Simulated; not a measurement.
A periodic cell of W (bcc) whose third vector is tilted, so that it holds one planar fault; atoms relaxed along the normal.

```yaml
crystal:
  lattice:
    - [2.75723, 0.00000, 0.00000]
    - [0.00000, 4.50253, 0.00000]
    - [0.68931, 0.00000, 15.59723]
  atoms:
    - { symbol: W, position: [0.57265, 0.50000, 0.37609] }
    - { symbol: W, position: [0.25999, 0.00000, 0.29339] }
    - { symbol: W, position: [0.94724, 0.50000, 0.21104] }
    - { symbol: W, position: [0.63453, 0.00000, 0.12856] }
    - { symbol: W, position: [0.32174, 0.50000, 0.04636] }
    - { symbol: W, position: [0.76159, 0.00000, 0.95364] }
    - { symbol: W, position: [0.44881, 0.50000, 0.87144] }
    - { symbol: W, position: [0.13609, 0.00000, 0.78896] }
    - { symbol: W, position: [0.82335, 0.50000, 0.70661] }
    - { symbol: W, position: [0.51069, 0.00000, 0.62391] }
    - { symbol: W, position: [0.19794, 0.50000, 0.54159] }
    - { symbol: W, position: [0.88540, 0.00000, 0.45841] }
```

k-points: Γ-centred 15×9×3 mesh; occupations: Fermi-Dirac, 0.10 eV; spin polarisation not allowed. No spin-orbit coupling.

**Question.** By how much is the crystal slipped, and what fault energy does PBE give against the unslipped cell?

**Answer.** On the {112} plane the upper crystal moved by 3/12 of 1/2<111>, a shift of (0.69, 0.00) Å; the fault energy is 1110 mJ/m² at the held height of the stack.
